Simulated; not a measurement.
The reference is HgF2 in the fluorite structure (space group Fm-3m, No. 225; a = 5.539 Å). Axes: x, y, z lie along the cube axes.

The values are results of PBEsol, PAW, 420 eV (no spin-orbit coupling), not measurements.

Base values:

```
Property                             Value
---------------------  -------------------
Band gap                           0.80 eV
Valence-band top at Γ  0.00, 0.00, 0.00 eV
Gap character                  direct at Γ
```

Modification: tensor shear ε_xy = +0.57 % (engineering shear γ = 0.0114), atoms relaxed at fixed cell.

Question: What does the calculation give for the stress after the change?

Answer: The stress (xx, yy, zz, yz, xz, xy; compression positive) comes out as (0.03, 0.03, 0.02, 0.00, 0.00, -0.08) GPa.

Question: What does the calculation give for the band gap after the change?

Answer: The band gap drops by 0.025 eV (0.80 eV → 0.77 eV).

Question: Estimate the effect on the energy relative to the base.

Answer: The energy stays essentially unchanged.

Question: What does the calculation give for the valence-band top at Γ after the change?

Answer: The valence-band top at Γ (three highest levels, from the VBM) becomes 0.00, -0.03, -0.05 eV (base: 0.00, 0.00, 0.00 eV).

Question: What happens to the gap character?

Answer: The gap character stays direct at Γ.

Spin-orbit coupling, missing from the scalar runs, can matter with Hg. The cells carry an imposed strain or load. No phonon test of stability was made. Labels are those of the standard path for the cell's own space group.
